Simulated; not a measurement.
## rutile SnO₂ (P4_2/mnm) under biaxial stress normal to c: levels of theory

```xyz
6
Lattice="4.7691 0.0000 0.0000 0.0000 4.7691 0.0000 0.0000 0.0000 3.2120" Properties=species:S:1:pos:R:3 pbc="T T T"
Sn     0.0000     0.0000     0.0000
Sn     2.3846     2.3846     1.6060
O      1.4607     1.4607     0.0000
O      3.3085     3.3085     0.0000
O      3.8452     0.9239     1.6060
O      0.9239     3.8452     1.6060
```

One set of cells (cell and atoms relaxed with PBEsol, then loaded; compression positive), bands by the program at 2 levels.

```csv
Level,gap at -6.00 GPa (eV),gap unloaded (eV),gap at 6.00 GPa (eV)
PBE,0.836,1.017,1.198
r2SCAN,1.477,1.681,1.878
```

Task: Which carries over between levels, the gap or its change?

Result: Changes against zero load: PBE -0.181 and 0.181 eV; r2SCAN -0.204 and 0.197 eV. The unloaded gaps spread over 0.664 eV and the shifts over 0.023 eV, so the levels agree better on the shift. Adding the shifts of PBE to the unloaded gap of r2SCAN gives 1.500 and 1.862 eV, against 1.477 and 1.878 eV computed.

 Gaps are resolved to about 0.01 eV; the mean electron masses of the levels agree within half at each load. Every relaxation keeps the rutile phase, so a transition, a distortion that breaks the symmetry or fracture can't show.
